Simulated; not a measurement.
SnO: one layer a cell, next layer shifted by [1/2, 0], start Cmcm

Consider SnO in the litharge type structure (space group P4/nmm, No. 129; a = 3.793 Å, c = 4.764 Å; layered, stacked along the Cartesian z axis).

Modification: the layers are restacked (one layer a cell, next layer shifted by [1/2, 0], start Cmcm; a/√3 is a third of the long diagonal of a hexagonal layer's cell, and shifts in brackets are in units of the in-plane vectors) and relaxed. In the relaxation the square layers also became rectangular (3.52 × 4.01 Å), so the shifts below are not due to the stacking alone. The changed cell is stacked along the Cartesian y axis.

Computed with r2SCAN+rVV10, no SOC. Settings: 10×10×8 k-points, 0.05 eV Fermi–Dirac smearing, for the changed cell.

| quantity | base | changed | shift |
|---|---|---|---|
| volume per atom | 17.14 Å³ | 21.42 Å³ | +4.28 Å³ |
| density | 6.53 g/cm³ | 5.22 g/cm³ | -1.304 g/cm³ |
| shortest interatomic distance | 2.216 Å | 2.185 Å | -0.031 Å |
| energy relative to the base (σ→0) (to 0.01 eV only: unlike meshes or grids) | 0.00 eV/atom | +0.07 eV/atom | +0.07 eV/atom |
| band gap | 0.01 eV (nearly closed) | 1.48 eV | – |
| gap character (in this cell's own zone, which can be folded) | – | indirect, Σ₀–Γ (42 % along) → Σ₀–Γ (8 % along) | – |
| gap between layers | – | 3.74 Å | – |
| layer repeat distance | – | 6.07 Å | – |

Final structure:

```xyz
4
Lattice="1.7599 -6.0685 0.0000 1.7599 6.0685 0.0000 0.0000 0.0000 4.0114" Properties=species:S:1:pos:R:3 pbc="T T T"
Sn     1.7599    -4.1975     1.0028
O      1.7599     3.1658     1.0028
O      1.7599    -3.1658     3.0085
Sn     1.7599     4.1975     3.0085
```

Stability against distortions was not tested. The final runs are not spin-polarised. A zero or small gap of SnO can be the functional's error rather than a property of the material. k-point labels follow each cell's own Brillouin zone.
